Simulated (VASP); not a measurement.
# SiC: stress against strain

SiC (zinc blende, F-43m, 10.499 Å³/atom and stress up to 0.14 GPa in the relaxed cell, cube axes along x, y and z) under a strain ε along a cube axis (axis z), the other axes held. PBE in VASP (plane waves, PAW), 600 eV, 12×12×12 Γ-centred mesh, Gaussian smearing 0.05 eV; ions are relaxed, or left where forces stay under 0.02 eV/Å, within the symmetry of each cell. Stress is positive for a compressed cell.

Here s stands for strain and y for stress zz.

```csv
strain (%),stress zz (GPa)
-3.00,?
-1.50,5.66
-1.00,3.72
-0.50,1.78
0.00,-0.14
0.50,-2.05
1.00,-3.95
1.50,-5.84
```

Taking a straight line for y over the 7 complete rows: Means: s 0, y -0.117. About the means, the sum of products is -26.835 and the sum of squares of s is 7.0000; the slope is their ratio. Least squares gives y = -0.117 - 3.8336·s. Residuals (row less fit): 0.027, 0.003, -0.020, -0.023, -0.016, 0.001, 0.027; standard error 0.023 (degrees of freedom: 5). The slope gives the elastic constant C11 = 383.4 ± 0.9 GPa (± standard error of the fit, which holds the terms cut off).

**Question.** Estimate the missing y (s = -3.00); what did the run itself give?

**Answer.** y = -0.117 - 3.8336 × (-3.0) = 11.384 GPa. The calculation gives 11.54 GPa, 0.156 GPa above the prediction (0.9 % of the range of y in the table). The row lies outside the fitted rows, so this is an extrapolation. From the scatter of the fitted rows alone, a prediction at this place has a standard error of 0.036 GPa, so the miss is 4.3 times that.

A polynomial of degree 2 through the 12 other runs of the series gives 11.55 there, so most of the miss is curvature that the fit leaves out. Rows are the converged runs of the series near zero and its far end, less any whose ions stayed unrelaxed beside relaxed ones; series whose fitted rows scatter by over a few per cent of the range, as at a crossing or softening among them, aren't shown in this form. Most that stay on the fit to the last digits aren't either.
